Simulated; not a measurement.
A computed series for Ag2O: response to strain

Consider Ag2O (space group Pn-3m, No. 224; a = 4.707 Å).

Strains are applied to the cell and any free atomic positions relax.

The values are results of plane-wave PAW DFT at the PBEsol level (unnamed code 420 eV), no spin-orbit coupling, not measurements.

Notes on the quantities. energy relative to the base: free energy F.

```csv
change,energy relative to the base,pressure,volume per atom
base,0 meV/atom,0.0 GPa,17.38 Å³
isotropic strain +0.60 %,+1.5 meV/atom,-1.5 GPa,17.69 Å³
isotropic strain +1.20 %,+5.9 meV/atom,-2.9 GPa,18.01 Å³
isotropic strain +1.80 %,+13 meV/atom,-4.1 GPa,18.33 Å³
isotropic strain +2.40 %,+22 meV/atom,-5.2 GPa,18.66 Å³
isotropic strain +3.00 %,+34 meV/atom,-6.2 GPa,18.99 Å³
```

A case with no gap was solved on a k-mesh chosen for an insulator, which is coarse for it. No phonon test of stability was made. No Hubbard U is applied, and correlation can decide whether such a compound is a metal. The final runs are not spin-polarised.
